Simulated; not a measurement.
**A O vacancy (middle of the slab) in a 2x1 cell of the 1x1 (100) surface of monoclinic ZrO2 (cut with top plane 2 O)**

Host crystal: monoclinic ZrO2, with a band gap (PBE, scalar-relativistic without spin-orbit coupling).

All values below come from HSE06, at the PBE geometry and the start's symmetry (plane waves to 420 eV, PAW).

Model: 47-atom slab, 9.4 Å thick at the start (thin: gaps and levels are the slab's own), 2x3x1 mesh, Fermi-Dirac 0.01 eV, dipole correction, single point; no symmetry held, on the structure that PBE left; spin-polarised from one start with parallel moments (other orders not tried), no spin-orbit, no U. The starting moment vanished. The program's check for a lower electronic state was not made.

```yaml
formation energy against ½ O2(g) at the same level: 6.35 eV
change_of_the_step_from_the_bottom_to_the_top_vacuum_level_against_the_clean_slab: -0.067 eV
magnetic_moment_of_the_cell: 0.00 μB
```
